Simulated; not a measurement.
The reference is MgTe in the zinc blende structure (space group F-43m, No. 216).

```xyz
2
Lattice="0.0000 3.2547 3.2547 3.2547 0.0000 3.2547 3.2547 3.2547 0.0000" Properties=species:S:1:pos:R:3 pbc="T T T"
Mg     0.0000     0.0000     0.0000
Te     1.6273     1.6273     1.6273
```

Cartesian axes are those of the cell as printed.

Computed with an electronic-structure code, PBE, PAW, cutoff 420 eV, spin-orbit coupling left out.

Before the change:

The valence-band top at Γ is 0.00, 0.00, 0.00 eV.

The change: compressive biaxial strain of 0.42 % in the plane normal to [111], as in epitaxy on a mismatched substrate; the out-of-plane cell vector and the atoms relax.

Task: Estimate the effect on the in-plane stress, valence-band top at Γ and out-of-plane strain.

Result: The mean in-plane stress (compression positive) comes out as +0.3 GPa; the valence-band top at Γ (three highest levels, from the VBM) changes from 0.00, 0.00, 0.00 eV to 0.00, 0.00, -0.04 eV; the out-of-plane strain is +0.31 %.

With Te present, leaving out spin-orbit coupling can change the band edges. The levels and masses belong to the bands next to the band gap. Stability against distortions was not tested.
